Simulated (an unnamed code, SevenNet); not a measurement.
Equilibrium volume per atom of rutile RuO2 at several levels of theory

No measured value is used here.

```tsv
level (code)	value (Å³/atom)
SevenNet-0	10.80
LDA (unnamed code)	10.04
PBE (unnamed code)	10.64
PBEsol-D3(BJ) (unnamed code)	10.17
r²SCAN (unnamed code)	10.39
HSE06 (unnamed code)	10.21
```

The crystal itself was run without spin with LDA, PBE, PBEsol-D3(BJ), r²SCAN, HSE06; a magnetic state was not tried in these runs. HSE06: exact exchange on metals is sensitive to the k mesh and can open a false gap. HSE06: the run has no spin polarisation, so it can have missed a magnetic state. Cutoffs and k meshes differ between the levels. The unnamed code's density-functional and Hartree–Fock values are scalar-relativistic unless marked +SOC, with PAW data made under PBE.

Machine-learned potentials (SevenNet-0) are trained on DFT data: a solid inside that data is no test of them.

The unnamed code is a first-principles code.
